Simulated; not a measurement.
**How far PBE and PBEsol part for MgB2**

Base system: MgB$_{2}$ (space group P6/mmm, No. 191; a = 3.074 Å, c = 3.528 Å).

(Cell as relaxed with PBE.)

Levels (PAW): PBE (420 eV, no spin-orbit coupling); PBEsol (420 eV, scalar-relativistic without spin-orbit coupling).

Each level relaxes its own structure.

| quantity | PBE | PBEsol |
|---|---|---|
| volume per atom | 9.62 Å³ | [?] |
| lattice parameter a | 3.074 Å | [?] |
| lattice parameter c | 3.528 Å | [?] |
| band gap | zero | [?] |

**Question.** Predict the PBEsol column.

**Answer.** 
- volume per atom, PBEsol: 9.48 Å³
- lattice parameter a, PBEsol: 3.063 Å
- lattice parameter c, PBEsol: 3.500 Å
- band gap, PBEsol: zero

PBE's volume per atom lies 0.14 Å³ above PBEsol's (1.5 %); PBE's lattice parameter a lies 0.011 Å above PBEsol's (0.4 %); PBE's lattice parameter c lies 0.028 Å above PBEsol's (0.8 %); the two agree on the band gap. Neither level is exact; PBEsol is the comparison here, not a measurement.

Stability against distortions was not tested. The final runs are not spin-polarised.
